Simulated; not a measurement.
**Nb: alloy series**

The parent structure is Nb in the bcc (W type) structure (space group Im-3m, No. 229; a = 3.303 Å).

The other end (x = 1) is Y in the bcc (W type) structure (space group Im-3m, No. 229; the high-temperature phase of Y, which is hcp at ambient conditions): 33.62 Å³/atom, gap zero.

Y replaces a fraction x of Nb; each row is one arrangement (x, atoms in the cell, starting space group or random), fully relaxed.

Method: r2SCAN (PAW, spin-orbit coupling left out).

Notes on the quantities. mixing energy: to 0.01 eV only: unlike meshes or grids; against bcc Y, not the ambient hcp phase.

```csv
change,shortest interatomic distance,mixing energy
base,2.860 Å,–
"x(Y) = 0.25, 4 atoms, Cmmm",2.718 Å,+0.24 eV/atom
"x(Y) = 0.5, 2 atoms, Cmmm",3.023 Å,[?]
"x(Y) = 0.5, 4 atoms, Cmme",2.612 Å,+0.24 eV/atom
"x(Y) = 0.667, 3 atoms, P-3m1",3.082 Å,+0.34 eV/atom
"x(Y) = 0.75, 4 atoms, Immm",[?],+0.24 eV/atom
"x(Y) = 0.75, 4 atoms, P2/m",3.154 Å,+0.24 eV/atom
"x(Y) = 0.75, 4 atoms, Cmmm",3.208 Å,+0.19 eV/atom
```

Task: Complete the table.

Result: 
- x(Y) = 0.5, 2 atoms, Cmmm, mixing energy: +0.39 eV/atom
- x(Y) = 0.75, 4 atoms, Immm, shortest interatomic distance: 3.387 Å

Each cell is one ordered arrangement of few atoms, which overstates ordering effects compared with a random alloy. Stability against distortions was not tested. The final runs are not spin-polarised. Y and Y2Nb have a high density of states at the Fermi level and may be magnetic at this level. Five arrangements relaxed so far that they are no longer bcc-like: x(Y) = 0.5, 2 atoms, Cmmm (now P4/mmm), x(Y) = 0.667 (now P6/mmm), and all three at x(Y) = 0.75 (Immm now I4/mmm, P2/m now Pmmm, Cmmm now P4/mmm).
